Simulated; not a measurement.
A computed series for Se: element substitutions

The parent structure is Se (space group P3_121, No. 152; made of chains).

```
CELL_PARAMETERS angstrom
      4.03942     0.00000     0.00000
     -2.01971     3.49824     0.00000
      0.00000     0.00000     5.12067
ATOMIC_POSITIONS crystal
  Se 0.24866 0.24866 0.50000
  Se 0.75134 0.00000 0.83333
  Se 0.00000 0.75134 0.16667
```

Each row replaces one element on all its sites; cell and atoms are relaxed.

Levels (PAW): PBEsol (420 eV, no SOC); r2SCAN (500 eV, no spin-orbit coupling).

Pressures by level, all at the geometries relaxed with PBEsol:

```csv
case,PBEsol,r2SCAN
base,0.0 GPa,1.9 GPa
Se → Rh,0.0 GPa,3.3 GPa
Se → Pd,0.0 GPa,4.9 GPa
Se → W,0.0 GPa,4.6 GPa
```

Single points use the geometry relaxed with PBEsol. Their cutoffs differ, which shifts pressures a little. Stability against distortions was not tested. As relaxed here, Rh is a hypothetical phase, not in the database extracts checked. All final runs are without spin polarisation. Rh (to Pm-3m), Pd (to Fm-3m) and W (to Im-3m) changed shape or symmetry markedly on relaxing and may have left the parent's structure type. No dispersion term is included in the PBEsol runs. Rh and Pd have a high density of states at the Fermi level and may be magnetic at this level.
